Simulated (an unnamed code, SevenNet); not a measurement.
For MgSe (P6₃mc, No. 186, 4 atoms in the cell; start mp-1018040; a measured phase of this formula has another space group), the machine-learned potential SevenNet-0 (trained on PBE and PBE+U data) gives:

```
Item                 Result
------------------  -------
lattice constant a  4.248 Å
c axis length       6.916 Å
```

### Question
What does r²SCAN in the unnamed code (PAW) give for the same quantities?

### Answer

- lattice constant a: 4.222 Å (shrinks by 0.6 %)
- lattice parameter c: 6.815 Å (decreases by 1.5 %)

Changes are worked out from the printed values.

Unless a cell is named, each level is at its own relaxed cell (SevenNet-0 27.02, r²SCAN 26.30 Å³/atom).

Caveats: the relaxation could not lower the start's symmetry, so the cell can be a saddle point above a distorted one (SevenNet-0). The unnamed code's density-functional and Hartree–Fock values are scalar-relativistic unless marked +SOC, with PAW data made under PBE.

A start named mp-… is a Materials Project structure, which need not be a measured phase.

The unnamed code is a quantum-chemistry and plane-wave program.
